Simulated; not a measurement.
Data:

```yaml
crystal:
  lattice:
    - [3.60312, 0.00000, 0.00000]
    - [0.00000, 3.60312, 0.00000]
    - [1.80156, -1.80156, 2.57791]
  atoms:
    - { symbol: Se, position: [0.25000, 0.25000, 0.50000] }
    - { symbol: Be, position: [0.00000, 0.00000, 0.00000] }
```

No spin polarisation.

A single point on BeSe with a change (biaxial strain −0.65 %, plane normal [001], relaxed out of plane), its geometry relaxed with PBEsol.

Level of theory: r2SCAN, PAW, cutoff 500 eV, scalar-relativistic without spin-orbit coupling. Γ-centred 11×11×11 mesh, Fermi–Dirac width 0.05 eV.

**Question.** Estimate the electron mass.

**Answer.** 0.82 mₑ along k, 0.26 mₑ across (at X).

**Question.** Predict the gap character.

**Answer.** Indirect, Γ → X.

Single points use the geometry relaxed with PBEsol. Masses are band curvatures over ±0.01 Å⁻¹ around the edge. Along k means along the line from Γ to the band edge. No phonon test of stability was made. The cell was made from BeSe in the zinc blende structure (space group F-43m, No. 216) by this change: biaxial strain −0.65 %, plane normal [001], relaxed out of plane.
